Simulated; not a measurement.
**AgSbTe2 (R-3m, No. 166, 4 atoms in the cell; start mp-12360)**

All values below come from PBE-D3(BJ) (plane waves, PAW).

Settings: plane-wave cutoff 500 eV, 10×10×10 k mesh, Fermi–Dirac smearing 0.05 eV, no spin polarisation, scalar-relativistic PAW data made under PBE.

Cell (relaxed at this level):

```xyz
4
Lattice="2.1448 1.2383 6.8191 -2.1448 1.2383 6.8191 0.0000 -2.4766 6.8191" Properties=species:S:1:pos:R:3 pbc="T T T"
Ag     0.0000     0.0000    10.2286
Sb     0.0000     0.0000     0.0000
Te     0.0000     0.0000     5.0079
Te     0.0000     0.0000    15.4493
```

| Quantity | Result |
|---|---|
| band gap | none |

Note: the relaxation could not lower the start's symmetry, so the cell can be a saddle point above a distorted one.

Spin–orbit coupling is not included.

Computing time: about 4 core-minutes (a rough figure).

A start named mp-… is a Materials Project structure, which need not be a measured phase.

The program is a quantum-chemistry and plane-wave code.
